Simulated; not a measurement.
The parent structure is MgO in the rock salt structure (space group Fm-3m, No. 225; a = 4.254 Å).

Level of theory: PBE (PAW, scalar-relativistic without spin-orbit coupling).

Its conduction minimum is a single valley at Γ with mass 0.34 mₑ.

The change: electron doping at 3.0×10^21 cm⁻³ (0.0577 per cell), with a uniform compensating background at fixed cell and a 300 K Fermi–Dirac width.

### Question
Where would a parabolic band put the Fermi level, and where does the calculation put it?

### Answer
k_F = (3π²n)^(1/3) = 0.446 Å⁻¹, so ħ²k_F²/2m = 2.3 eV above the band edge at zero temperature. The calculation gives 1.55 eV (to 0.05 eV): the band is strongly non-parabolic, rising more slowly away from Γ than its mass there suggests. The higher valleys at L and X lie well above this Fermi level and stay empty.

Charged cell with a jellium background: band edges are those of the host's band count, energies are not comparable with the neutral cell, and many-body gap narrowing is missing. The levels and masses belong to the bands next to the band gap. Effective masses come from finite differences of ±0.01 Å⁻¹. No phonon test of stability was made. The base started in Pnma and relaxed to Fm-3m at this level.
